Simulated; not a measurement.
Band offset of AlN/GaN (110) on GaN by the potential line-up, from a (110) superlattice of 7 layers of AlN and 7 of GaN (both in the zinc blende type), in-plane lattice that of GaN; the cell holds Al7N14Ga7 (AlN and GaN held in this type, which need not be the stable form). Offsets are the edge of GaN less that of AlN.

Values marked by level come from PBE (plane waves to 420 eV, PAW); HSE06 (plane waves to 420 eV, PAW). Geometries and values that name no level are of the first. Spin–orbit coupling is left out; PBE gaps are too small against experiment. Its k-point mesh 7×5×1, Fermi–Dirac width 0.01 eV. HSE06 ran on meshes of its own (5×4×1, 6×5×7, 6×5×6); its edges and gaps are taken over the mesh and over extra points off it, mostly where PBE has its edges.

```
quantity (eV)                                          AlN    GaN
---------------------------------------------------  -----  -----
valence edge over the bulk's mean potential (HSE06)  2.381  3.290
conduction edge over the same (HSE06)                6.610  6.040
```

In the superlattice the mean electrostatic potential energy in GaN lies -0.295 eV against that in AlN (PBE).

### Question
Work out the offsets and the type of alignment.

### Answer
Valence: 3.290 − (2.381) + (-0.295) = +0.61 eV. Conduction: 6.040 − (6.610) + (-0.295) = -0.87 eV. The junction is type I (straddling).
